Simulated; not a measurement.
Antifluorite Li2Se, treated with LDA (plane waves, PAW).

Run with plane-wave cutoff 520 eV, 10×10×10 k mesh, scalar-relativistic PAW data made under PBE.

Cell (relaxed at this level):

Space group Fm-3m (No. 225); a = b = c = 5.850 Å, α = β = γ = 90.00°

```csv
atom,site,symmetry,x,y,z
Li,8c,-43m,0.2500,0.2500,0.2500
Se,4a,m-3m,0.0000,0.0000,0.0000
```
(The calculation used a cell of 3 atoms; values per cell refer to that cell.)

What does this level give for the Voigt–Reuss–Hill bulk modulus, elastic constant C11, Young modulus, elastic constant C12 and elastic constant C44?


- Voigt–Reuss–Hill bulk modulus = 38.5 GPa
- elastic constant C11 = 73.8 GPa
- Young modulus = 70.0 GPa
- elastic constant C12 = 20.8 GPa
- elastic constant C44 = 31.2 GPa

Elastic constants are with the ions relaxed.

The result took very roughly 2.2 core-minutes.
